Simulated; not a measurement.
Consider ZrS₂ in the CdI2 type structure (space group P-3m1, No. 164; layered, stacked along the Cartesian z axis).

```xyz
3
Lattice="3.6348 0.0000 0.0000 -1.8174 3.1479 0.0000 0.0000 0.0000 5.7196" Properties=species:S:1:pos:R:3 pbc="T T T"
Zr     0.0000     0.0000     0.0000
S      0.0000     2.0986     1.4604
S      1.8174     1.0493     4.2592
```

Cartesian axes are those of the cell as printed.

Calculations: DFT with PBE-D3(BJ), PAW potentials and a 420 eV plane-wave cutoff, no SOC.

For the base:

| Quantity | Value |
|---|---|
| Band gap | 0.66 eV |
| Valence-band top at Γ | 0.00, -0.24, -0.24 eV |

One thing is altered: uniaxial strain ε_xx = +1.50 %, all other strain components held at zero; the atoms relax in the strained cell.

What does the calculation give for the band gap after the change?

The band gap grows by 0.04 eV, from 0.66 eV to 0.70 eV.

What does the calculation give for the stress after the change?

The stress (xx, yy, zz, yz, xz, xy; compression positive) amounts to (-1.97, -0.39, -0.13, 0.05, 0.00, 0.00) GPa.

Estimate the effect on the valence-band top at Γ.

The valence-band top at Γ (three highest levels, from the VBM) changes from 0.00, -0.24, -0.24 eV to 0.00, -0.24, -0.32 eV.

Stability against distortions was not tested.
